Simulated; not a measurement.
Base system: Y in the hcp (Mg type) structure (space group P6_3/mmc, No. 194; a = 3.652 Å, c = 5.703 Å; relaxed with 0.1 eV smearing). Axes: x lies along a and z along c of the hexagonal cell.

Level of theory: PBE (PAW; 420 eV plane waves; no SOC).

Strains are applied to the cell and any free atomic positions relax.

One change was made to it. Results:

```tsv
quantity	base	after
pressure (mean of the normal stresses, compression positive)	0.0 GPa	0.8 GPa
energy relative to the base (free energy F)	0 meV/atom	+3.2 meV/atom
shortest interatomic distance	3.546 Å	3.530 Å
```

**Question.** Which of these changes matches the shifts?
(A) uniaxial strain ε_xx = +2.00 %
(B) uniaxial strain ε_xx = +1.50 %
(C) uniaxial strain ε_xx = −1.00 %
(D) uniaxial strain ε_xx = −2.00 %
(E) uniaxial strain ε_xx = −0.50 %

**Answer.** D, uniaxial strain ε_xx = −2.00 %. For comparison, the shortest interatomic distance in the other runs: uniaxial strain ε_xx = +2.00 % gives 3.557 Å; uniaxial strain ε_xx = +1.50 % gives 3.554 Å; uniaxial strain ε_xx = −0.50 % gives 3.542 Å; uniaxial strain ε_xx = −1.00 % gives 3.538 Å.

Whether these cells are dynamically stable was not tested. The final runs are not spin-polarised.
